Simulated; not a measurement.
**BP: response to strain**

The parent structure is BP in the zinc blende structure (space group F-43m, No. 216; a = 4.5483 Å). Axes: x, y, z lie along the cube axes.

Strains are applied to the cell and any free atomic positions relax.

All numbers come from PBE, spin-orbit coupling left out, earlier PAW set.

Notes on the quantities. energy relative to the base: free energy F.

```csv
case,energy relative to the base,pressure,volume per atom
base,0 meV/atom,0.00 GPa,11.76 Å³
isotropic strain −4.73 %,(withheld),30.95 GPa,10.17 Å³
isotropic strain +2.52 %,(withheld),-10.48 GPa,12.67 Å³
uniaxial strain ε_xx = −2.66 %,+9.0 meV/atom,(withheld),11.45 Å³
uniaxial strain ε_xx = −0.44 %,+0.2 meV/atom,0.72 GPa,11.71 Å³
tensor shear ε_xy = −1.46 %,+5.8 meV/atom,(withheld),11.76 Å³
```

Problem. Some entries are withheld; estimate them.

Solution. 
- isotropic strain −4.73 %, energy relative to the base: +137 meV/atom
- isotropic strain +2.52 %, energy relative to the base: +32 meV/atom
- uniaxial strain ε_xx = −2.66 %, pressure: 4.58 GPa
- tensor shear ε_xy = −1.46 %, pressure: 0.10 GPa

Whether these cells are dynamically stable was not tested.
